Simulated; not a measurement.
Unnamed-code run on BaFeO3 (Pm-3m, 5 atoms in the cell): self-consistent single point.

Level of theory: PBEsol, default PAW files made with PBE (plane waves; the unnamed code).

```xyz
5
Lattice="4.0200 0.0000 0.0000 0.0000 4.0200 0.0000 0.0000 0.0000 4.0200" Properties=species:S:1:pos:R:3 pbc="T T T"
Fe     2.0100     2.0100     2.0100
O      2.0100     2.0100     0.0000
O      0.0000     2.0100     2.0100
O      2.0100     0.0000     2.0100
Ba     0.0000     0.0000     0.0000
```
Moments meant for the start (each program seeds them in its own way; μB, in the order of the atoms Fe O O O Ba): 4.0 0.0 0.0 0.0 0.0.

Reference input (self-consistent single point, DFT, PBEsol, plane waves, default PAW files made with PBE): basis.ecutwfc = 420 eV; kpoints.mp_grid.grid = 8 8 8; hamiltonian.xc = pbesol; hamiltonian.pseudopotentials = {kind: paw} (the program's default PAW files); magnetization.spin_polarized = true; scf.occupations.method = methfessel_paxton; scf.occupations.width = 0.136 eV. This run's input differs from it in these lines:

```diff
@@ -26,3 +26,3 @@
     method: methfessel_paxton
-    width: 0.136
+    width: 0.01
 output:
```

Output, abridged:

```
SCF iter   1: F=—  HF=-11997.420094 eV  |F-HF|=—  |Δ(HF+E_count)|=         —  Δρ=4.40e-2 (↑4.38e-2 ↓4.40e-2)  dr2=4.02e0  dr2_m=2.04e-1  M=3.677 μB ∫|m|=3.775 μB  β_m=0.30  ethr=3.10e-3  ⟨swp⟩=10.8  Hψ=11404  notcnv=0
Mixer restart at iter 1: flushing history
all-band conjugate gradients solve this SCF's bands
preconditioner: auto → Kerker (q_TF=auto, 2.557 Å⁻¹)
spin=Collinear: Kerker preconditioning applied to the charge; magnetization (m = ρ↑ − ρ↓) channel mixes plain (no charge-response kernel on spin).
   [... lines left out ...]
SCF iter  13: F=—  HF=-11996.168768 eV  |F-HF|=—  |Δ(HF+E_count)|=   2.83e-6  S|Δr|=    0.00e0  Δρ=1.04e-5 (↑5.16e-6 ↓1.04e-5)  dr2=1.01e-7  dr2_m=8.60e-9  M=3.863 μB ∫|m|=3.911 μB  β_m=0.67  ethr=4.28e-9  ⟨swp⟩=2.0  Hψ=3412  notcnv=0  defer=155
SCF iter  14: F=-11996.168768 eV  HF=-11996.168768 eV  |F-HF|=5.72e-9  |Δ(HF+E_count)|=   8.04e-9  S|Δr|=    0.00e0  Δρ=2.25e-6 (↑2.25e-6 ↓2.17e-6)  dr2=8.58e-9  dr2_m=2.09e-10  M=3.863 μB ∫|m|=3.911 μB  ethr=2.27e-10  ⟨swp⟩=12.8  Hψ=9596  notcnv=0
SCF 1 converged in 14 iterations: F = -11996.168768 eV  dr2 = 8.58e-9
Stability not checked (fill_not_monotonic)
Magnetization: 3.8633 μB (23.9316 up, 20.0684 down)
Absolute magnetization: 3.9150 μB (∫|ρ↑−ρ↓|, with the PAW one-centre terms)
Spin contamination: 0.0684 ħ² per cell (⟨S²⟩ above its minimum at these occupations)
Per-site moments (μB) at R_I (Å): [(2.979931967707202, 0.8291249999999999), (0.18543250240374376, 0.8291249999999999), (0.1854325024037436, 0.8291249999999999), (0.1854325024037442, 0.8291249999999999), (0.013664776711745562, 1.1725598199025924)]
Free energy (F): -11996.168768 eV
Internal energy: -11996.168714 eV  (E = F + TS)
   [... lines left out ...]
Fermi energy:    10.066686 eV
   [... lines left out ...]
  atom   1  Fe     0.00000000    -0.00000000    -0.00000000
   [... zero for the other atoms too ...]
--- Stress (GPa, compression-positive) ---
      -12.343044       0.000000       0.000000
       -0.000000     -12.343044       0.000000
        0.000000       0.000000     -12.343044
  P = ⅓ Tr σ = -12.3430 GPa (-123.430 kbar)
  The stress holds the Pulay correction. Without it, at fixed plane waves, as pw.x and ABINIT print it: P = -12.9586 GPa
```

The run converged in 14 iterations. Against the reference run the free energy stays essentially unchanged (within 1 meV/atom), the pressure goes from -12.50 to -12.34 GPa and the size of the net moment moves little (0.76 to 0.77 μB/atom). The system is a metal in this run, and at a width of 0.01 eV an 8×8×8 mesh samples its Fermi surface coarsely. Shifts this small can therefore come from the mesh as well as from the smearing, and the narrower width isn't the more accurate one unless the mesh is made denser with it.

The starting cell comes from a database of published, mostly measured structures (it also holds non-ambient and calculated ones), without a prior relaxation at this level. With one magnetic atom in the cell only a parallel order is possible. With a pressure of about -12 GPa the cell is away from its equilibrium volume at this level. The unnamed code's pressure includes its estimate of the finite-basis (Pulay) stress. Without the estimate this run gives -12.96 GPa.

Keys are those of the unnamed code.
